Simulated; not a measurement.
The parent structure is P in the black-P type structure (space group Cmce, No. 64; a = 3.302 Å, b = 10.691 Å, c = 4.467 Å; layered, stacked along the Cartesian y axis).

The other end (x = 1) is Bi (space group Cmce, No. 64; a model cell, its experimental status unchecked; layered, stacked along the Cartesian y axis): 35.31 Å³/atom, gap zero; this end may not be an ambient phase.

All numbers come from an electronic-structure code, r2SCAN+rVV10, PAW, cutoff 500 eV, no spin-orbit coupling.

Bi replaces a fraction x of P; each row is one arrangement (x, atoms in the cell, starting space group or random), fully relaxed.

One change was made to it. Results:

The mixing energy comes out as +0.13 eV/atom (to 0.01 eV only: unlike meshes or grids) (against an end that may be hypothetical); the shortest interatomic distance shrinks by 0.0244 Å, from 2.213 Å to 2.188 Å.

Question: Which change produced these results?
A) x(Bi) = 0.375, 8 atoms, Pm
B) x(Bi) = 0.75, 8 atoms, P2_1
C) x(Bi) = 0.5, 8 atoms, Pm

Answer: A, x(Bi) = 0.375, 8 atoms, Pm. For comparison, the shortest interatomic distance in the other runs: x(Bi) = 0.5, 8 atoms, Pm gives 2.208 Å; x(Bi) = 0.75, 8 atoms, P2_1 gives 2.684 Å.

These are small ordered cells, not random alloys; other orderings at the same x differ. Spin-orbit coupling, missing from the scalar runs, can matter with Bi. Stability against distortions was not tested. All final runs are without spin polarisation. Bi changed shape or symmetry markedly on relaxing and may have left the parent's structure type. Under x(Bi) = 0.5, 8 atoms, Pm and x(Bi) = 0.75, 8 atoms, P2_1 the cell changed shape so far that it is another structure. Gaps under 0.05 eV, about the width of the smearing, are given as zero. This is not the structure that Bi has at room temperature and ambient pressure. The zero or small gap of Bi3P5, P and Bi3P can change with the level of theory.
